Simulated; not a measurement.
Input:

```
CELL_PARAMETERS angstrom
      4.02735     0.00000     0.00000
      0.00000     4.02735     0.00000
      0.00000     0.00000    15.00000
ATOMIC_POSITIONS crystal
  Cl 0.25000 0.75000 0.50000
  Na 0.75000 0.25000 0.50000
```

No spin polarisation.

The values are results of PBE (PAW, spin-orbit coupling left out), not measurements. Γ-centred 8×8×1 mesh, Fermi–Dirac width 0.05 eV. The cell is a slab with vacuum along z.

**Question.** Predict the gap character, smallest direct gap, band gap and layer's space group.

**Answer.** Gap character: indirect, M → Γ
Smallest direct gap: 4.83 eV
Band gap: 4.71 eV
Layer's space group (with vacuum): P4/mmm (No. 123)

Whether these cells are dynamically stable was not tested. The cell was made from NaCl in the rock salt structure (space group Fm-3m, No. 225) by this change: a free-standing slab of 1 layer (2 atoms, 2 a layer) is cut normal to the z axis, with 15 Å of vacuum and the in-plane cell held at bulk; forces were under the threshold from the start, so the atoms kept their bulk positions.
